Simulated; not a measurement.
The reference is InPd in the CsCl type structure (space group Pm-3m, No. 221; relaxed with 0.1 eV smearing).

```xyz
2
Lattice="3.2480 0.0000 0.0000 0.0000 3.2480 0.0000 0.0000 0.0000 3.2480" Properties=species:S:1:pos:R:3 pbc="T T T"
In     1.6240     1.6240     1.6240
Pd     0.0000     0.0000     0.0000
```

Cartesian axes are those of the cell as printed.

All numbers come from PBEsol, no spin-orbit coupling.

Strains are applied to the cell and any free atomic positions relax.

One change was made to it. Results:

The energy grows by 0.4 meV/atom; the shortest interatomic distance decreases by 0.0202 bohr, from 5.316 bohr to 5.295 bohr.

Task: What was done to the base?
A) tensor shear ε_xy = +2.00 %
B) tensor shear ε_xy = +1.71 %
C) tensor shear ε_xy = +1.43 %
D) tensor shear ε_xy = +0.57 %

Result: D, tensor shear ε_xy = +0.57 %. For comparison, the energy relative to the base in the other runs: tensor shear ε_xy = +2.00 % gives +4.9 meV/atom; tensor shear ε_xy = +1.71 % gives +3.6 meV/atom; tensor shear ε_xy = +1.43 % gives +2.5 meV/atom.

Stability against distortions was not tested. All final runs are without spin polarisation.
